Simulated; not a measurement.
# AlP (R3m): band-edge transport data

Input:

```xyz
2
Lattice="-0.0924 2.7332 2.7332 2.7332 -0.0924 2.7332 2.7332 2.7332 -0.0924" Properties=species:S:1:pos:R:3 pbc="T T T"
Al    -0.0131    -0.0131    -0.0131
P      1.3566     1.3566     1.3566
```

Computed with PBE with spin-orbit coupling, rigid bands (plane waves, PAW). Condition of this run: biaxial stress in (111) of -5.6 GPa (compression positive) (the target of the relaxation). Geometry: cell and atoms relaxed with PBEsol, then loaded as said.

| Item | Value |
|---|---|
| band gap | 1.38 eV |
| electron conductivity mass (300 K, dilute, from the conductivity averaged over directions) | 0.35 mₑ |
| hole conductivity mass (300 K, dilute, from the conductivity averaged over directions) | 0.45 mₑ |
| effective density of states N_c (300 K) | 2.1e19 cm⁻³ |
| effective density of states N_v (300 K) | 1.3e19 cm⁻³ |
| density-of-states mass, electrons | 0.88 mₑ |
| density-of-states mass, holes | 0.66 mₑ |
| Seebeck coefficient, n-type 1e19 cm⁻³, 300 K | -278 μV/K |
| best n-type power factor at 300 K for τ = 10 fs (along the Cartesian x, y or z, which are equivalent here, not a principal axis; densities from 1e16 to 1e21 cm⁻³ tried, whether or not they can be reached) | 9.4 μW/(cm·K²) at 1e20 cm⁻³ |
| Seebeck coefficient, p-type 1e19 cm⁻³, 300 K | 253 μV/K |

Rigid bands; masses and Seebeck coefficients take one relaxation time τ for all states and one kind of carrier; polarons and phonon drag are left out. Geometry: cell and atoms relaxed with PBEsol.
